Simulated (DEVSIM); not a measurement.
Structure: Schottky contact on n-type In0.49Ga0.51P, at 300 K.

```tsv
layer (left to right)	material	thickness (μm)	Nd (cm⁻³)	τn (s)	τp (s)
1	In0.49Ga0.51P	4.70	1.4e15	4.4e-9	4.4e-9
```

Left contact: Schottky, work function 5.29 eV, emission velocity 3.6e6 cm/s. Right contact: ohmic. Voltage is applied to the left contact. Recombination: SRH at mid-gap, Auger. Mobility is μmin + (μ − μmin)/(1 + (N/Nref)^α).

This is a model device: material constants are rounded textbook-type values typed into the input, and sizes, dopings and lifetimes were drawn at random. Values at 300 K; Nc and Nv go as T^1.5, mobilities as T to minus their exponent, the gap by Varshni's rule with the affinity fixed.

| parameter | In0.49Ga0.51P |
|---|---|
| gap (eV) | 1.89 |
| affinity (eV) | 4 |
| permittivity | 11.8 |
| Nc (cm⁻³) | 9e17 |
| Nv (cm⁻³) | 1.3e19 |
| μn (cm²/Vs) | 1500 |
| μp (cm²/Vs) | 80 |
| μn,min | 400 |
| μp,min | 15 |
| Nref,n | 2e16 |
| Nref,p | 1.5e17 |
| αn | 0.7 |
| αp | 0.8 |
| T exponent of μn | 1.66 |
| T exponent of μp | 2 |
| Cn (cm⁶/s) | 3e-30 |
| Cp (cm⁶/s) | 3e-30 |
| Varshni α (eV/K) | 0.0005 |
| Varshni β (K) | 250 |

DEVSIM, 1D drift-diffusion, Boltzmann statistics, complete ionisation; no tunnelling, impact ionisation, image-force lowering or self-heating. Metal contacts follow the ideal Schottky-Mott rule: no Fermi-level pinning, no interface dipoles.

Base results: largest field in the device at zero bias (V/cm) 22000; dark forward voltage at 100 A/cm² (V) 1.239; potential step across the device at zero bias (V) 1.123; dark forward voltage at 1 A/cm² (V) 0.960.

Question: What follows from this one change: doping Nd of layer 1 1.4e+15 → 4.2e+14 cm^-3?

Answer: largest field in the device at zero bias 22000 → 12000 V/cm; dark forward voltage at 100 A/cm² 1.239 → 1.572 V; potential step across the device at zero bias 1.123 → 1.092 V; dark forward voltage at 1 A/cm² 0.960 → 0.972 V.

Question: What follows from this one change: metal work function 5.29 → 5.24 eV?

Answer: largest field in the device at zero bias little changed (21000 V/cm); dark forward voltage at 100 A/cm² 1.239 → 1.189 V; potential step across the device at zero bias 1.123 → 1.073 V; dark forward voltage at 1 A/cm² 0.960 → 0.910 V.

Question: What follows from this one change: temperature 300 → 400 K?

Answer: largest field in the device at zero bias little changed (21000 V/cm); dark forward voltage at 100 A/cm² 1.239 → 1.248 V; potential step across the device at zero bias 1.123 → 1.052 V; dark forward voltage at 1 A/cm² 0.960 → 0.839 V.

Question: What follows from this one change: constant mobility in place of the doping-dependent one?

Answer: largest field in the device at zero bias little changed (22000 V/cm); dark forward voltage at 100 A/cm² 1.239 → 1.223 V; potential step across the device at zero bias little changed (1.123 V); dark forward voltage at 1 A/cm² little changed (0.959 V).
